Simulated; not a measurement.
**SnO₂ (Pa-3, No. 205, 12 atoms in the cell; start mp-697; a measured phase of this formula has another space group): band gap by level of theory**

No measured value is used here.

```csv
level (code),value (eV),cell (Å³/atom)
LDA,1.09,10.85
PBEsol,0.84,11.13
PBEsol+SOC,0.85 (indirect),11.13
r²SCAN,1.59,11.06
r²SCAN+SOC,1.53 (indirect),11.13
HSE06,?,11.13
PBE0,?,11.13
```

**Question.** Complete the blanks.

**Answer.** 
- HSE06, value (eV): 2.51
- PBE0, value (eV): 3.21

Computed values are for a static lattice. Spin–orbit coupling is included only where a level's name says +SOC; with heavier elements it mostly lowers gaps and can invert bands.  PBEsol+SOC, r²SCAN+SOC: the gap is read on the k mesh or supercell of the run alone and can be too large. Values are at the PBEsol cell; LDA at the level's own equilibrium cell; PBEsol at the level's own relaxed cell; r²SCAN at the level's own equilibrium cell. Cutoffs and k meshes differ between the levels. The program's density-functional and Hartree–Fock values are scalar-relativistic unless marked +SOC, with PAW data made under PBE.

A start named mp-… is a Materials Project structure, which need not be a measured phase.
